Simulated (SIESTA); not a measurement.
## A short convergence ladder for PbTiO₃ (P4mm, 5 atoms in the cell)

```
CELL_PARAMETERS angstrom
      3.88830     0.00000     0.00000
      0.00000     3.88830     0.00000
      0.00000     0.00000     4.13755
ATOMIC_POSITIONS crystal
  Ti 0.50000 0.50000 0.53800
  Pb 0.00000 0.00000 0.00000
  O  0.50000 0.50000 0.11200
  O  0.00000 0.50000 0.61200
  O  0.50000 0.00000 0.61200
```

Base method: GGA PBE, numerical atomic orbitals DZP, PseudoDojo PBE standard norm-conserving potentials (rewritten from UPF to PSML) (SIESTA 5.4.2).

Base settings: XC.functional = GGA; XC.authors = PBE; potentials = PseudoDojo PBE standard; PAO.BasisSize = DZP; PAO.EnergyShift = 0.01 Ry; MeshCutoff = 400 Ry; kgrid.MonkhorstPack = 3 3 3; OccupationFunction = FD; ElectronicTemperature = 232.09 K; MaxSCFIterations = 150.

Core times come from one kind of shared machine, to one figure; runs under 30 s give none.

**The force threshold of a relaxation**

On PbTiO3 (P4mm, 5 atoms in the cell): the Ti atom moved by 0.15 angstrom along c from the position listed above, which keeps the P4mm symmetry.

In this ladder: MD.TypeOfRun = FIRE; MD.Steps = 40.

The mesh stays at the base's, so the ladder's end is converged at best in this setting alone.

Only quantities that move along the ladder and can be compared are tabulated; the gap is left out on so coarse a mesh.

| MD.MaxForceTol | free energy less the last step's (meV/atom) | largest force left (eV/Å) | relaxation steps | core time / last (rough) |
|---|---|---|---|---|
| 0.2 eV/Ang | 0.08 | 0.1310 | 6 | 0.3 |
| 0.1 eV/Ang | 0.05 | 0.0890 | 9 | 0.2 |
| 0.05 eV/Ang | 0.03 | 0.0476 | 11 | 0.3 |
| 0.03 eV/Ang | 0.02 | 0.0281 | 12 | 0.3 |
| 0.02 eV/Ang | 0.00 | 0.0179 | 24 | 0.8 |
| 0.01 eV/Ang | 0.00 | 0.0096 | 39 | 1 |

The largest force left falls along the ladder because the threshold itself demands it, so it is no test of convergence. The free energy is: it agrees to 0.00 meV/atom between the last two steps.

On the base run: the starting cell has typed, rounded lattice constants, without a prior relaxation at this level. Its lattice was rescaled by up to half a per cent. Values carry the incompleteness of an atom-centred basis. In the base run, with a pressure of about 6 GPa the cell is away from its equilibrium volume at this level.

Left out of this page: 2 runs of the series failed or unconverged.
